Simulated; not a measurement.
# Report: zincblende GaN (F-43m), biaxial stress in the (001) plane

Cell and atoms are relaxed with PBEsol to each stress (compression positive); bands and masses by PBE with spin-orbit coupling, rigid bands (plane waves, PAW). Strains are changes of length against the unloaded cell.

```xyz
2
Lattice="0.0000 2.2491 2.2491 2.2491 0.0000 2.2491 2.2491 2.2491 0.0000" Properties=species:S:1:pos:R:3 pbc="T T T"
Ga     0.0000     0.0000     0.0000
N      1.1245     1.1245     1.1245
```

| stress (GPa) | strain [001] (%) | strain [100] (%) | gap (eV) | mₑ* [001] | mₑ* [100] | mₕ* [001] | mₕ* [100] |
|---|---|---|---|---|---|---|---|
| -16.00 | -9.67 | 8.01 | 0.941 | 0.107 | 0.147 | 0.173 | 1.03 |
| -12.00 | -6.60 | 5.62 | 1.155 | 0.125 | 0.154 | 0.22 | 0.99 |
| -8.00 | -4.00 | 3.50 | 1.363 | 0.142 | 0.161 | 0.30 | 0.97 |
| -4.00 | -1.83 | 1.64 | 1.562 | 0.157 | 0.166 | 0.53 | 0.95 |
| 0 | 0 | 0 | 1.752 | 0.171 | 0.171 | 0.98 | 0.98 |
| 4.00 | 1.57 | -1.47 | 1.789 | 0.182 | 0.175 | 0.98 | 0.74 |

[001] is the normal of the loaded plane; [010] strains as [100]. Masses are conductivity masses at 300 K in electron masses.

From the two loads next to zero, find the biaxial modulus and the ratio of out-of-plane to in-plane strain.

Between -4.00 and 4.00 GPa the strain along [100] changes by -3.11 % and that along [001] by 3.40 %. The modulus is 8.00/0.0311 = 260 GPa and the ratio of the strains 1.09 (PBEsol, atoms relaxed). For a cubic (001) plane the ratio is 2C₁₂/C₁₁ and the modulus C₁₁ + C₁₂ − 2C₁₂²/C₁₁, which gives C₁₁ ≈ 270 GPa and C₁₂ ≈ 148 GPa.

Is the response still linear at the largest tension?

The modulus predicts 6.22 % at -16.00 GPa; the table has 8.01 %, so the crystal is softer there.

How fast does the gap move on either side of zero load?

Under tension, (1.562 − 1.752) eV over -4.00 GPa = 47 meV/GPa, or about -12 eV per unit strain; under compression, (1.789 − 1.752) eV over 4.00 GPa = 9 meV/GPa, or about -2.5 eV per unit strain. The two slopes part by 38 meV/GPa; gaps are resolved to about 0.01 eV, which allows 5 meV/GPa, so they differ.

Take the carrier density and the relaxation time as fixed, so that ρ ∝ m*. What gauge factor (Δρ/ρ)/ε follows for current along [100] at the loads next to zero?

holes at 4.00 GPa: (0.74/0.98 − 1)/-0.0147 ≈ 17. These are means over a finite load; the small-strain gauge factor differs, most where the load has already emptied the upper valleys or bands. Carriers and loads whose mass moves by under 12 % aren't resolved and aren't listed. The change of shape, which adds a term of order 1 to 2, and that of the scattering between valleys or bands are left out.

Masses are those of dilute carriers in rigid bands with one relaxation time, without polarons. Third decimals of gaps are kept for the arithmetic. Every relaxation keeps the zincblende phase (space group I-4m2 under this load), so a transition, a distortion that breaks the symmetry or fracture can't show.

GaN (F-43m) is not the form stable at room temperature and pressure; it is a metastable, high-pressure, high- or low-temperature or hypothetical form.
